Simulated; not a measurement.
Step 2 of the relaxation of Ti vacancy in TiAl (P4/mmm), charge 0: positions (Å) and forces (eV/Å). Method: PBE, PAW (plane waves to 420 eV). 4×4×5 shifted k-points, no spin polarisation. The relaxation began from host sites. No random moves were made, so the site's symmetry is held.

```
35
Lattice="8.4676 0.0000 0.0000 0.0000 8.4676 0.0000 0.0000 0.0000 8.1530" Properties=species:S:1:pos:R:3:forces:R:3 pbc="T T T"
Al     0.0039     0.0039     0.0172   -0.0094   -0.0094   -0.0896
Ti     1.4113     1.4113     6.1147    0.0000    0.0000    0.0000
Al     0.0039     0.0039     4.0593   -0.0094   -0.0094    0.0896
Ti     1.4113     4.1755     2.0382    0.0000    0.1729    0.0000
Al     0.0039     2.8187     0.0172   -0.0094    0.0094   -0.0896
Ti     1.4113     4.1937     6.1147    0.0000    0.1819    0.0000
Al     0.0039     2.8187     4.0593   -0.0094    0.0094    0.0896
Ti     1.4113     7.1147     2.0382    0.0000   -0.1729    0.0000
Al     0.0127     5.6451     0.0123    0.0039    0.0000   -0.0398
Ti     1.4113     7.0965     6.1147    0.0000   -0.1819    0.0000
Al     0.0127     5.6451     4.0642    0.0039    0.0000    0.0398
Ti     4.1755     1.4113     2.0382    0.1729    0.0000    0.0000
Al     2.8187     0.0039     0.0172    0.0094   -0.0094   -0.0896
Ti     4.1937     1.4113     6.1147    0.1819    0.0000    0.0000
Al     2.8187     0.0039     4.0593    0.0094   -0.0094    0.0896
Ti     4.2169     4.2169     2.0382    0.0416    0.0416    0.0000
Al     2.8187     2.8187     0.0172    0.0094    0.0094   -0.0896
Ti     4.2584     4.2584     6.1147   -0.1402   -0.1402    0.0000
Al     2.8187     2.8187     4.0593    0.0094    0.0094    0.0896
Ti     4.2169     7.0733     2.0382    0.0416   -0.0416    0.0000
Al     2.8099     5.6451     0.0123   -0.0039    0.0000   -0.0398
Ti     4.2584     7.0317     6.1147   -0.1402    0.1402    0.0000
Al     2.8099     5.6451     4.0642   -0.0039    0.0000    0.0398
Ti     7.1147     1.4113     2.0382   -0.1729    0.0000    0.0000
Al     5.6451     0.0127     0.0123    0.0000    0.0039   -0.0398
Ti     7.0965     1.4113     6.1147   -0.1819    0.0000    0.0000
Al     5.6451     0.0127     4.0642    0.0000    0.0039    0.0398
Ti     7.0733     4.2169     2.0382   -0.0416    0.0416    0.0000
Al     5.6451     2.8099     0.0123    0.0000   -0.0039   -0.0398
Ti     7.0317     4.2584     6.1147    0.1402   -0.1402    0.0000
Al     5.6451     2.8099     4.0642    0.0000   -0.0039    0.0398
Ti     7.0733     7.0733     2.0382   -0.0416   -0.0416    0.0000
Al     5.6451     5.6451     0.0116    0.0000    0.0000    0.0508
Ti     7.0317     7.0317     6.1147    0.1402    0.1402    0.0000
Al     5.6451     5.6451     4.0649    0.0000    0.0000   -0.0508
```

The cell's energy here lies 0.025 eV above the relaxed end, reached after 4 steps.
